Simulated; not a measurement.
## Ni-slab (√7×√7) on GaN-ML (2×2), twisted by 160.9° (the planes next to the gap being Ga/N below and Ni above; GaN-ML a predicted or substrate-bound sheet, here free; layers strained to one cell; started ferromagnetic); the local minimum reached from a spacing of 2.1 Å with the upper two Ni layers free to move only along the normal, and another start can end elsewhere

Level of theory: PBE+D3(BJ) (plane waves to 420 eV, PAW). Scalar-relativistic, without spin–orbit coupling. Its k-point mesh 6×6×1, Fermi–Dirac width 0.05 eV. A dipole correction is on.

Both facing layers are buckled; the height from the sheet's topmost atom (Ga) to the lowest Ni atoms is 1.92 Å, less than the distance between the layers' mean planes. The step of the vacuum level across the stack (top less bottom) is +0.70 eV and the in-plane strain of Ni-slab against the same thin slab relaxed alone comes out as -0.5 %. The interaction energy of the frozen layers is -133.8 meV/Å² and the interaction energy without the D3 term at this geometry comes out as -81.8 meV/Å². The work functions of the lower and upper faces comes out as 4.44 and 5.14 eV, the estimate of the barrier from a rigid shift of the sheet's edges is withheld, since binding this strong or this close can mix the sheet's bands with the metal's and the work function of the free Ni-slab face is 5.10 eV. The electron barrier by the Schottky–Mott rule, from the layers frozen as in the stack is 1.87 eV. This is more than the frozen sheet's own PBE gap of 1.73 eV: the rule puts the metal's Fermi level below the sheet's valence band edge, so the value can't be taken as the barrier of the joined contact.

```
GaNi7N
1.0
    6.41409     0.00000     0.00000
   -3.20705     5.55477     0.00000
    0.00000     0.00000    27.12800
Ga N Ni
4 4 28
Direct
  0.18616   0.35222   0.34367
  0.16606   0.81384   0.34367
  0.66667   0.33333   0.35070
  0.64778   0.83394   0.34367
  0.32781   0.15456   0.34530
  0.33333   0.66667   0.31748
  0.84544   0.17325   0.34530
  0.82675   0.67219   0.34530
  0.25001   0.06272   0.42149
  0.38303   0.48190   0.43120
  0.51810   0.90112   0.43120
  0.66667   0.33333   0.43806
  0.81271   0.74999   0.42149
  0.93728   0.18729   0.42149
  0.09888   0.61697   0.43120
  0.04842   0.81212   0.50116
  0.18788   0.23630   0.50116
  0.33333   0.66667   0.50581
  0.47129   0.09152   0.50595
  0.62023   0.52871   0.50595
  0.76370   0.95158   0.50116
  0.90848   0.37977   0.50595
  0.00000   0.00000   0.57682
  0.14286   0.42857   0.57949
  0.28571   0.85714   0.57949
  0.42857   0.28571   0.57900
  0.57143   0.71429   0.57949
  0.71429   0.14286   0.57900
  0.85714   0.57143   0.57900
  0.23810   0.04762   0.65307
  0.38095   0.47619   0.65387
  0.52381   0.90476   0.65387
  0.66667   0.33333   0.65359
  0.80952   0.76190   0.65307
  0.95238   0.19048   0.65307
  0.09524   0.61905   0.65387
```
Starting moments (μB, in the order of the record's atoms Ga Ga Ga Ga N N N N Ni Ni Ni Ni Ni Ni Ni Ni Ni Ni Ni Ni Ni Ni Ni Ni Ni Ni Ni Ni Ni Ni Ni Ni Ni Ni Ni Ni): 0.0 0.0 0.0 0.0 0.0 0.0 0.0 0.0 0.7 0.7 0.7 0.7 0.7 0.7 0.7 0.7 0.7 0.7 0.7 0.7 0.7 0.7 0.7 0.7 0.7 0.7 0.7 0.7 0.7 0.7 0.7 0.7 0.7 0.7 0.7 0.7.
